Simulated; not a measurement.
# Point defect Ga interstitial in zinc-blende GaP

All values below come from PBE, PAW (plane waves to 420 eV). Cell: 64 sites, 2×2×2 repeats of a cell of 8 atoms; final energies on a 2×2×2 shifted mesh. Site at the start: void with 4P nearest. Energies of charged states are corrected for periodic images (point charge plus alignment at distant sites). Dielectric constants: PBE linear response of the host. Host gap at this level: 1.57 eV. These values are not converged in cell size to better than tenths of an eV. The semilocal functional narrows the gap, so deep levels can fall outside it. Spin–orbit coupling is left out. Each state is the lowest found from its start.

Formation energies E_f are given with the Fermi level at the valence-band maximum. Chemical conditions: Ga-rich (Δμ(Ga) = 0.00 eV; only phases computed here count, gases as isolated molecules at 0 K); P-rich (Δμ(Ga) = -0.86 eV; only phases computed here count, gases as isolated molecules at 0 K). Reference phases: Ga: alpha gallium.

The name describes the start; the neighbours show where the atoms ended.

Charges with a result: +3, +2, +1, 0. Others weren't obtained, and one of them could lie lower, also by skipping a charge.

| charge | moment (μB) | largest move off a lattice site (Å) | neighbours of the last Ga atom of the defect at the end (Å) | image correction with alignment (eV) | E_f, Ga-rich (eV) | E_f, P-rich (eV) |
|---|---|---|---|---|---|---|
| +3* | not spin-polarised | 0.17 | P 2.40, P 2.40, P 2.40, P 2.40 | – | – | – |
| +2† | 1.0 | 0.14 | P 2.43, P 2.43, P 2.43, P 2.43 | 0.85 | – | – |
| +1 | not spin-polarised | 0.12 | P 2.46, P 2.46, P 2.46, P 2.46 | 0.31 | 2.20 | 3.07 |
| 0* | quenched | 0.12 | P 2.46, P 2.46, P 2.46, P 2.46 | – | – | – |

* At this level the carrier isn't localised at the defect: at charge +3 holes occupy the valence band; at charge 0 electrons occupy the conduction band. Such a state is shallow or no state of the defect, and this cell gives it no level.

† Not settled in this cell, so no level is given: charge +2: carriers not clearly localised.

Starting moments that weren't kept: charge 0 began with 1 μB and ended with 0.0.

Flagged in the runs: a strain field that reaches the edge of the cell.
